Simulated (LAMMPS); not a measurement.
Deposition with several potentials, on substrates that don't all end in the same species: 160 C and 160 Si atoms arriving one at a time, 3 ps apart with 0.2 eV each, on 940 to 955 Å² (by potential) of the (001) face of SiC (zinc blende) held at 1300 K.

The levels:
- SiC.gw: classical MD, pair style gw, file SiC.gw (LAMMPS)
- SiCGe.tersoff-Si(D)-C: classical MD, pair style tersoff, file SiCGe.tersoff (SiCGe.tersoff-Si(D)-C) (LAMMPS); Tersoff, Phys Rev B, 39, 5566 (1989)
- SiC_1994.tersoff: classical MD, pair style tersoff, file SiC_1994.tersoff (LAMMPS); Tersoff, Phys Rev B, 49, 16349 (1994)
- SiC_Erhart-Albe.tersoff: classical MD, pair style tersoff, file SiC_Erhart-Albe.tersoff (LAMMPS); Erhart and Albe, Phys Rev B, 71, 035211 (2005)

| potential | height | film | roughness | mean coordination inside the film |
|---|---|---|---|---|
| SiC.gw | 3.4 Å | - | 1.0 Å | - |
| SiCGe.tersoff-Si(D)-C | 4.8 Å | disordered | 1.6 Å | 3.07 |
| SiC_1994.tersoff | 3.8 Å | - | 0.93 Å | - |
| SiC_Erhart-Albe.tersoff | 4.9 Å | disordered | 1.2 Å | 3.33 |

Caution: growth rates of MD are many orders above those of real deposition.

Caution: the coordination counts neighbours within 2.34 Å. That covers Si–C and C–C bonds but lies just below the Si–Si bond length of silicon, so many Si–Si bonds in a disordered film go uncounted, and the true coordination can be higher.

Caution: the face is polar. The substrate ends in Si in the SiC_Erhart-Albe.tersoff run and in C in the other three, so that row's differences from the others don't come from the potential alone.
